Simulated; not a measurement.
This concerns the formation energy of AgCl2 (Pbca) from the elements. Reaction: Ag (fcc) + Cl2 (gas) → AgCl2 (Pbca). The sign is products less reactants. The value is per atom of the solid.

AgCl2 (Pbca), 12 atoms in the cell; this is a structure built by hand that this text hasn't matched to a measured one; metallic (partly filled levels) with PBE, k-point mesh 6×6×6 on the run's own vectors. No starting moments were set and no magnetic order was tried, though Ag(II) is a d⁹ ion that can carry a moment: a magnetic state could lie lower and open a gap, so the metallic state and the formation energies hold only for the state that was run.
```xyz
12
Lattice="5.9198 0.0000 0.0000 0.0000 6.5570 0.0000 0.0000 0.0000 8.2435" Properties=species:S:1:pos:R:3 pbc="T T T"
Ag     2.9599     0.0000     4.1218
Ag     2.9599     3.2785     0.0000
Ag     0.0000     3.2785     4.1218
Ag     0.0000     0.0000     0.0000
Cl     4.0153     2.0209     5.0250
Cl     1.9045     4.5361     3.2185
Cl     1.9045     5.2994     7.3403
Cl     4.0153     1.2576     0.9032
Cl     1.0554     1.2576     3.2185
Cl     4.8644     5.2994     5.0250
Cl     4.8644     4.5361     0.9032
Cl     1.0554     2.0209     7.3403
```

Ag (fcc, Fm-3m), 1 atom in the cell, k-point mesh 26×26×26 on the run's own vectors. Conventional cell: a = b = c = 4.148 Å, α = β = γ = 90.00°.

An isolated Cl2 molecule (singlet) in a box of 11 × 11 × 14 Å.

All numbers come from an electronic-structure code, plane waves with PAW, the program's default PAW set, cutoff 420 eV, 500 eV for r2SCAN. The structures are at rest with PBE; other levels are single points on them. Neutral cells; Fermi-Dirac smearing of at most 0.10 eV in the solids, energies taken to zero width. The lattices are those relaxed with PBE, so at other levels the solids can be strained, which adds to the spread. A dispersion term (D3(BJ), or D4 for r2SCAN) was computed beside these levels and is taken off wherever the name lacks it. Nuclei at rest; no vibrational terms. Cells are local rest points, mostly with their start's symmetry.

Estimate the value that r2SCAN returns for this input.

-0.48 eV/atom, for Ag (fcc) + Cl2 (gas) → AgCl2 (Pbca).

List the value at the remaining levels and say how far they part.


```
Level  value (eV/atom)  less r2SCAN
-----  ---------------  -----------
PBE              -0.37         0.11
```

The levels span 0.11 eV/atom, from r2SCAN (-0.48) to PBE (-0.37).
